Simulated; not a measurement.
The parent structure is Ce in the fcc (Cu type) structure (space group Fm-3m, No. 225; a = 4.590 Å; relaxed with 0.1 eV smearing). Axes: x, y, z lie along the cube axes.

Level of theory: PBEsol, spin-orbit coupling left out, earlier PAW set.

For the base:

```
Item        Value
--------  -------
Pressure  0.0 GPa
```

Now apply this change: uniaxial strain ε_yy = +5.59 %, all other strain components held at zero, atoms relaxed at fixed cell.

**Question.** Predict the new electronic free energy (Fermi-Dirac smearing of 0.1 eV) relative to the base.

**Answer.** The electronic free energy grows by 14 meV/atom.

**Question.** Estimate the effect on the pressure.

**Answer.** The pressure (mean of the normal stresses, compression positive) goes from zero to -2.3 GPa.

The 4f electrons are in the valence with no U and their state was not checked, so volumes and moments can be off. No phonon test of stability was made. Seeded moments were not kept for the base. All final runs are without spin polarisation.
